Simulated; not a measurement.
Start from ZnSe in the zinc blende structure (space group F-43m, No. 216; a = 5.7330 Å). Axes: x, y, z lie along the cube axes.

Computed with PBE/PAW, no SOC.

A first run, uniaxial strain ε_yy = −1.76 %, gives secant values C11 ≈ 81 GPa and C12 ≈ 48 GPa from its stress. A second run applies isotropic strain −1.54 %.

Problem. What does linear elasticity predict for the bulk modulus −ΔP/(ΔV/V₀) in the second run, and what does the run give?

Solution. Linear elasticity: (C11 + 2 C12)/3 = 59 GPa. The run gives 64 GPa; any difference comes from nonlinear terms at these strains and numerical noise.

No phonon test of stability was made.
